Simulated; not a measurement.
## What tensor shear ε_xz = −1.00 % does to AgBr

Take AgBr in the rock salt structure (space group Fm-3m, No. 225; a = 5.841 Å) as the base. Axes: x, y, z lie along the cube axes.

The change: a pure shear with ε_xz = ε_zx = -0.0100, atoms relaxed at fixed cell.

All numbers come from PBE (PAW; 420 eV plane waves; no SOC). k-mesh 10×10×10 (Γ-centred); smearing 0.05 eV (Fermi–Dirac).

```tsv
quantity	base	changed	shift
volume per atom	24.91 Å³	24.91 Å³	0.00 Å³
space group	Fm-3m (No. 225)	Immm (No. 71)	–
shortest interatomic distance	2.920 Å	2.920 Å	0.000 Å
energy relative to the base (free energy F)	0 meV/atom	+0.2 meV/atom	+0.2 meV/atom
pressure (mean of the normal stresses, compression positive)	0.00 GPa	0.00 GPa	0.00 GPa
band gap	0.69 eV	0.68 eV	-0.01 eV
gap character	–	indirect, R → Γ	–
smallest direct gap	2.44 eV	2.39 eV	-0.05 eV
electron mass	0.19 mₑ (at Γ)	0.19 mₑ (at Γ)	–
valley order (the lowest conduction-band minima on the path, energy above the VBM, named in the base's zone)	Γ 0.69 eV; X along ⟨100⟩ 1.71 eV	Γ 0.68 eV; X along [010] 1.70 eV; X along [100] 1.70 eV	–
stress (xx, yy, zz, yz, xz, xy; compression positive)	–	(0.00, 0.00, 0.00, 0.00, 0.15, 0.00) GPa	–
```

Final structure:

```
AgBr
1.0
   -0.02920     2.92043     2.92043
    2.89123     0.00000     2.89123
    2.92043     2.92043    -0.02920
Br Ag
1 1
Direct
  0.00000   0.00000   0.00000
  0.50000   0.50000   0.50000
```

The cells carry an imposed strain or load. Masses are band curvatures over ±0.01 Å⁻¹ around the edge. No phonon test of stability was made. Labels are those of the standard path for the cell's own space group.
